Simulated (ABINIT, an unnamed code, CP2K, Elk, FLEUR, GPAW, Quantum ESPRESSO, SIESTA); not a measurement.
One structure in several programs: TlCl (Pm-3m, 2 atoms in the cell)

Self-consistent single point, at a second geometry (lattice scaled by 0.98). First geometry:

```
TlCl
1.0
    3.84000     0.00000     0.00000
    0.00000     3.84000     0.00000
    0.00000     0.00000     3.84000
Tl Cl
1 1
Direct
  0.00000   0.00000   0.00000
  0.50000   0.50000   0.50000
```

Shared settings, as the unnamed code writes them: kpoints.mp_grid.grid = 7 7 7; scf.occupations.method = fermi_dirac; scf.occupations.width = 0.0015 Ry. Potentials and cutoffs stand in the table.

| code | model | ΔF from the first geometry (meV/atom) | pressure (GPa) | gap on the mesh (eV) | cutoff |
|---|---|---|---|---|---|
| SIESTA | GGA PBE, numerical atomic orbitals DZP, PseudoDojo PBE standard norm-conserving potentials (rewritten from UPF to PSML) | 17.8 | 2.90 | 2.476 | grid 300 Ry |
| unnamed code | PBE, default PAW files | 21.5 | 3.08 | 2.460 | 30.9 Ry |
| CP2K | PBE, GPW, DZVP-MOLOPT-SR-GTH basis, GTH-PBE potentials (GTH_POTENTIALS) | 24.4 | 3.44 | 2.421 | grid 500 Ry |
| Elk | PBE, all-electron FP-LAPW, Elk's shipped species files, APW+lo basis with extra local orbitals | 23.9 | – | 2.430 | rgkmax 8 |
| ABINIT | PBE, norm-conserving pseudopotentials (PseudoDojo nc-sr-05 PBE standard) | 20.7 | 3.01 | 2.466 | 30 Ha |
| FLEUR | PBE, all-electron FLAPW (FLEUR), scalar-relativistic valence | 22.9 | – | 2.535 | Kmax 3.8 1/bohr |
| GPAW | PBE, GPAW PAW datasets PBE (gpaw-data 1.0.1) | 20.6 | 2.84 | 2.416 | 550 eV |
| Quantum ESPRESSO | PBE, PSlibrary PAW (PBE) pseudopotentials | 21.8 | 2.84 | 2.467 | 50 Ry |

A dash marks a value that a program does not give, or that is left out as unsure.

Gaps are read on the mesh.

On the unnamed code's run: spin-orbit coupling is off.

The spread over the programs that give each value: ΔF from the first geometry within 6.6 meV/atom; pressure within 0.60 GPa; gap on the mesh within 0.119 eV.

SIESTA and CP2K use small atom-centred bases, whose incompleteness enters pressures, forces and empty levels differently from a plane-wave cutoff. Elk and FLEUR treat all electrons, but the usual bases taken here (sphere radii, linearisation, local orbitals, empty states) were not tested for convergence, so the values are no reference for the others. The unnamed code's pressure is given at a fixed set of plane waves, as the other plane-wave codes print theirs.

The starting cell has typed, rounded lattice constants, without a prior relaxation at this level. For this run, on top of that: lattice scaled by 0.98.

Keys are those of the unnamed code.
